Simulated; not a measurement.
Consider this model of amorphous Hf10Al10O35. The frame is taken from the quench, at a set temperature of 300 K (mean kinetic temperature of the stretch 346 K), run with the CHGNet potential and a short-range wall. O atoms were pushed apart under 1.9 Å during the dynamics, to hinder bonds among them. The volume is set by the preparation, not predicted. It is a model cell: composition and starting density were chosen by hand, and all elements were melted together. The stretch lasted under a few ps.

```
Al2Hf2O7
1.0
    8.71032     0.00000     0.00000
    0.00000     8.71032     0.00000
    0.00000     0.00000     8.71032
Hf Al O
10 10 35
Cartesian
  2.47168   0.82517   3.28734
  5.34714   7.50980   4.73490
  3.73927   4.38162   3.86331
  7.00026   3.97324   4.37596
  0.93440   3.46072   1.77561
  0.29455   6.74369   3.79396
  1.20613   3.91480   6.60100
  7.17204   0.60463   2.31329
  8.48778   1.19730   5.25538
  4.97675   4.98907   6.94402
  4.79894   1.54014   6.03628
  3.84865   8.01450   8.06073
  4.43710   1.72753   0.38272
  7.20593   0.02221   7.85562
  2.21061   6.47068   1.30364
  1.24198   0.98078   8.67620
  0.72148   7.03784   7.27058
  5.59201   7.03702   1.35723
  6.00971   3.77566   1.15994
  7.77908   5.80186   0.37517
  4.51553   7.01497   6.78721
  5.94103   5.54009   0.24196
  5.54207   8.27217   2.73634
  6.24075   5.53474   5.42991
  7.46246   7.97874   4.32253
  2.87318   1.08605   1.24144
  0.54689   1.69471   2.78487
  5.55934   8.49850   0.16431
  1.55380   7.56285   2.46479
  2.90155   2.77796   3.23450
  0.90478   5.68260   0.00319
  8.31793   0.67967   0.59651
  4.13338   6.27930   3.92739
  2.25819   5.00388   2.26165
  7.77268   4.02319   0.91032
  1.34400   2.82525   8.47944
  7.73385   7.08254   7.69820
  7.49156   6.89839   1.77229
  8.05313   3.34593   5.93243
  1.28247   8.50270   4.65026
  0.23426   0.56139   7.06868
  1.55643   2.44100   5.44362
  6.40192   0.69050   6.40077
  3.92184   1.04513   7.58994
  3.10384   4.58965   6.15178
  1.95407   7.95370   8.22865
  4.07383   0.55670   4.70822
  5.56013   4.17901   2.83275
  5.03811   3.24054   5.52492
  5.89914   1.93657   1.36506
  8.62485   4.73486   3.38018
  0.67768   5.96342   5.79937
  3.86459   6.88229   0.80501
  7.00460   1.99120   3.93645
  4.82123   3.47271   8.48226
```

Computed with PBE, scalar-relativistic without spin-orbit coupling (plane waves to 420 eV, PAW). Sampling: one k-point at (1/4, 1/4, 1/4); Fermi-Dirac width 0.02 eV; no spin polarisation.

### Question
What static pressure (without the ions' kinetic part) does the frame have on this sampling and cutoff?

### Answer
-1.75 GPa

### Question
Give the DFT forces beside those of the CHGNet potential, and the mean absolute difference of the components.

### Answer

```json
[
 {"atom": "Hf1", "Fx": "-0.19", "Fy": "-0.64", "Fz": "0.94", "Fx CHGNet": "-0.31", "Fy CHGNet": "-0.52", "Fz CHGNet": "0.97"},
 {"atom": "Hf2", "Fx": "0.35", "Fy": "1.23", "Fz": "0.71", "Fx CHGNet": "0.30", "Fy CHGNet": "1.14", "Fz CHGNet": "0.43"},
 {"atom": "Hf3", "Fx": "0.56", "Fy": "-0.91", "Fz": "1.12", "Fx CHGNet": "0.46", "Fy CHGNet": "-0.76", "Fz CHGNet": "1.00"},
 {"atom": "Hf4", "Fx": "-0.20", "Fy": "-0.82", "Fz": "0.05", "Fx CHGNet": "-0.05", "Fy CHGNet": "-0.53", "Fz CHGNet": "-0.09"},
 {"atom": "Hf5", "Fx": "-0.17", "Fy": "0.68", "Fz": "0.22", "Fx CHGNet": "-0.35", "Fy CHGNet": "0.51", "Fz CHGNet": "0.21"},
 {"atom": "Hf6", "Fx": "-0.03", "Fy": "0.96", "Fz": "1.15", "Fx CHGNet": "-0.04", "Fy CHGNet": "0.77", "Fz CHGNet": "0.98"},
 {"atom": "Hf7", "Fx": "0.41", "Fy": "-0.16", "Fz": "0.56", "Fx CHGNet": "0.36", "Fy CHGNet": "-0.01", "Fz CHGNet": "0.55"},
 {"atom": "Hf8", "Fx": "0.22", "Fy": "1.41", "Fz": "-0.24", "Fx CHGNet": "0.28", "Fy CHGNet": "1.30", "Fz CHGNet": "0.08"},
 {"atom": "Hf9", "Fx": "1.06", "Fy": "0.50", "Fz": "0.02", "Fx CHGNet": "1.02", "Fy CHGNet": "0.33", "Fz CHGNet": "-0.13"},
 {"atom": "Hf10", "Fx": "-1.23", "Fy": "-0.53", "Fz": "0.86", "Fx CHGNet": "-1.12", "Fy CHGNet": "-0.52", "Fz CHGNet": "0.50"},
 {"atom": "Al11", "Fx": "0.13", "Fy": "-0.27", "Fz": "0.15", "Fx CHGNet": "0.16", "Fy CHGNet": "-0.21", "Fz CHGNet": "0.21"},
 {"atom": "Al12", "Fx": "0.01", "Fy": "-0.29", "Fz": "0.72", "Fx CHGNet": "0.05", "Fy CHGNet": "-0.25", "Fz CHGNet": "0.72"},
 {"atom": "Al13", "Fx": "-0.03", "Fy": "0.24", "Fz": "0.66", "Fx CHGNet": "-0.02", "Fy CHGNet": "0.20", "Fz CHGNet": "0.66"},
 {"atom": "Al14", "Fx": "-0.30", "Fy": "1.02", "Fz": "0.84", "Fx CHGNet": "-0.25", "Fy CHGNet": "0.84", "Fz CHGNet": "0.89"},
 {"atom": "Al15", "Fx": "0.25", "Fy": "0.17", "Fz": "-2.28", "Fx CHGNet": "0.17", "Fy CHGNet": "-0.04", "Fz CHGNet": "-1.79"},
 {"atom": "Al16", "Fx": "0.84", "Fy": "-0.78", "Fz": "-1.16", "Fx CHGNet": "0.88", "Fy CHGNet": "-0.41", "Fz CHGNet": "-0.76"},
 {"atom": "Al17", "Fx": "0.61", "Fy": "0.15", "Fz": "-0.24", "Fx CHGNet": "0.36", "Fy CHGNet": "0.07", "Fz CHGNet": "-0.24"},
 {"atom": "Al18", "Fx": "-0.37", "Fy": "0.65", "Fz": "-0.71", "Fx CHGNet": "-0.36", "Fy CHGNet": "0.55", "Fz CHGNet": "-0.61"},
 {"atom": "Al19", "Fx": "-0.14", "Fy": "-0.10", "Fz": "-1.16", "Fx CHGNet": "-0.13", "Fy CHGNet": "-0.11", "Fz CHGNet": "-1.01"},
 {"atom": "Al20", "Fx": "0.37", "Fy": "0.33", "Fz": "-0.13", "Fx CHGNet": "0.25", "Fy CHGNet": "0.06", "Fz CHGNet": "-0.20"},
 {"atom": "O21", "Fx": "0.16", "Fy": "-0.62", "Fz": "-1.34", "Fx CHGNet": "0.22", "Fy CHGNet": "-0.65", "Fz CHGNet": "-1.37"},
 {"atom": "O22", "Fx": "0.43", "Fy": "0.24", "Fz": "-0.05", "Fx CHGNet": "0.47", "Fy CHGNet": "0.33", "Fz CHGNet": "0.00"},
 {"atom": "O23", "Fx": "-1.30", "Fy": "-1.46", "Fz": "0.38", "Fx CHGNet": "-0.82", "Fy CHGNet": "-1.28", "Fz CHGNet": "0.41"},
 {"atom": "O24", "Fx": "-0.14", "Fy": "0.87", "Fz": "0.02", "Fx CHGNet": "-0.30", "Fy CHGNet": "0.86", "Fz CHGNet": "0.17"},
 {"atom": "O25", "Fx": "0.60", "Fy": "0.14", "Fz": "-0.21", "Fx CHGNet": "0.34", "Fy CHGNet": "0.09", "Fz CHGNet": "-0.25"},
 {"atom": "O26", "Fx": "0.06", "Fy": "0.14", "Fz": "-0.71", "Fx CHGNet": "-0.02", "Fy CHGNet": "0.12", "Fz CHGNet": "-0.58"},
 {"atom": "O27", "Fx": "0.05", "Fy": "0.34", "Fz": "-0.15", "Fx CHGNet": "0.14", "Fy CHGNet": "0.45", "Fz CHGNet": "-0.11"},
 {"atom": "O28", "Fx": "1.80", "Fy": "-0.54", "Fz": "-0.27", "Fx CHGNet": "1.71", "Fy CHGNet": "-0.34", "Fz CHGNet": "-0.29"},
 {"atom": "O29", "Fx": "-0.04", "Fy": "0.49", "Fz": "-0.28", "Fx CHGNet": "-0.06", "Fy CHGNet": "0.35", "Fz CHGNet": "-0.19"},
 {"atom": "O30", "Fx": "-0.73", "Fy": "-0.58", "Fz": "-0.98", "Fx CHGNet": "-0.58", "Fy CHGNet": "-0.49", "Fz CHGNet": "-0.69"},
 {"atom": "O31", "Fx": "0.47", "Fy": "0.14", "Fz": "-0.04", "Fx CHGNet": "0.48", "Fy CHGNet": "0.11", "Fz CHGNet": "-0.04"},
 {"atom": "O32", "Fx": "-1.55", "Fy": "-0.34", "Fz": "0.91", "Fx CHGNet": "-1.55", "Fy CHGNet": "-0.37", "Fz CHGNet": "0.75"},
 {"atom": "O33", "Fx": "-0.60", "Fy": "1.35", "Fz": "-0.53", "Fx CHGNet": "-0.29", "Fy CHGNet": "1.07", "Fz CHGNet": "-0.18"},
 {"atom": "O34", "Fx": "0.48", "Fy": "-1.11", "Fz": "0.49", "Fx CHGNet": "0.38", "Fy CHGNet": "-1.08", "Fz CHGNet": "0.27"},
 {"atom": "O35", "Fx": "0.96", "Fy": "-0.35", "Fz": "0.55", "Fx CHGNet": "1.06", "Fy CHGNet": "-0.39", "Fz CHGNet": "0.55"},
 {"atom": "O36", "Fx": "0.00", "Fy": "0.07", "Fz": "0.48", "Fx CHGNet": "-0.03", "Fy CHGNet": "0.12", "Fz CHGNet": "0.37"},
 {"atom": "O37", "Fx": "-0.26", "Fy": "-1.26", "Fz": "0.39", "Fx CHGNet": "-0.31", "Fy CHGNet": "-1.06", "Fz CHGNet": "0.41"},
 {"atom": "O38", "Fx": "-0.19", "Fy": "0.36", "Fz": "0.90", "Fx CHGNet": "-0.13", "Fy CHGNet": "0.34", "Fz CHGNet": "0.77"},
 {"atom": "O39", "Fx": "-0.29", "Fy": "-0.29", "Fz": "1.01", "Fx CHGNet": "-0.21", "Fy CHGNet": "-0.36", "Fz CHGNet": "0.58"},
 {"atom": "O40", "Fx": "-0.76", "Fy": "0.39", "Fz": "0.20", "Fx CHGNet": "-0.84", "Fy CHGNet": "0.50", "Fz CHGNet": "0.05"},
 {"atom": "O41", "Fx": "-0.45", "Fy": "-0.40", "Fz": "-0.19", "Fx CHGNet": "-0.48", "Fy CHGNet": "-0.24", "Fz CHGNet": "-0.24"},
 {"atom": "O42", "Fx": "-0.11", "Fy": "-1.00", "Fz": "-0.21", "Fx CHGNet": "-0.34", "Fy CHGNet": "-0.81", "Fz CHGNet": "-0.15"},
 {"atom": "O43", "Fx": "-0.31", "Fy": "0.49", "Fz": "-0.84", "Fx CHGNet": "-0.26", "Fy CHGNet": "0.43", "Fz CHGNet": "-0.90"},
 {"atom": "O44", "Fx": "-0.57", "Fy": "0.60", "Fz": "-2.57", "Fx CHGNet": "-0.53", "Fy CHGNet": "0.62", "Fz CHGNet": "-2.57"},
 {"atom": "O45", "Fx": "0.12", "Fy": "0.69", "Fz": "-0.21", "Fx CHGNet": "0.24", "Fy CHGNet": "0.65", "Fz CHGNet": "-0.29"},
 {"atom": "O46", "Fx": "0.66", "Fy": "0.14", "Fz": "-0.16", "Fx CHGNet": "0.68", "Fy CHGNet": "0.24", "Fz CHGNet": "-0.25"},
 {"atom": "O47", "Fx": "0.44", "Fy": "-0.45", "Fz": "0.38", "Fx CHGNet": "0.43", "Fy CHGNet": "-0.45", "Fz CHGNet": "0.32"},
 {"atom": "O48", "Fx": "-0.89", "Fy": "0.67", "Fz": "0.42", "Fx CHGNet": "-0.95", "Fy CHGNet": "0.55", "Fz CHGNet": "0.53"},
 {"atom": "O49", "Fx": "0.57", "Fy": "0.28", "Fz": "-0.42", "Fx CHGNet": "0.42", "Fy CHGNet": "0.15", "Fz CHGNet": "-0.34"},
 {"atom": "O50", "Fx": "0.47", "Fy": "0.70", "Fz": "0.89", "Fx CHGNet": "0.51", "Fy CHGNet": "0.30", "Fz CHGNet": "0.78"},
 {"atom": "O51", "Fx": "-0.34", "Fy": "-0.39", "Fz": "0.05", "Fx CHGNet": "-0.34", "Fy CHGNet": "-0.32", "Fz CHGNet": "0.02"},
 {"atom": "O52", "Fx": "0.48", "Fy": "0.18", "Fz": "0.00", "Fx CHGNet": "0.51", "Fy CHGNet": "0.21", "Fz CHGNet": "0.00"},
 {"atom": "O53", "Fx": "-1.00", "Fy": "-0.65", "Fz": "0.61", "Fx CHGNet": "-1.06", "Fy CHGNet": "-0.44", "Fz CHGNet": "0.59"},
 {"atom": "O54", "Fx": "0.16", "Fy": "-0.91", "Fz": "-0.65", "Fx CHGNet": "0.36", "Fy CHGNet": "-0.96", "Fz CHGNet": "-0.51"},
 {"atom": "O55", "Fx": "-0.54", "Fy": "-0.75", "Fz": "0.02", "Fx CHGNet": "-0.54", "Fy CHGNet": "-0.64", "Fz CHGNet": "0.00"}
]
```
(forces in eV/Å)
Mean absolute difference 0.106 eV/Å against an r.m.s. DFT component of 0.69 eV/Å.
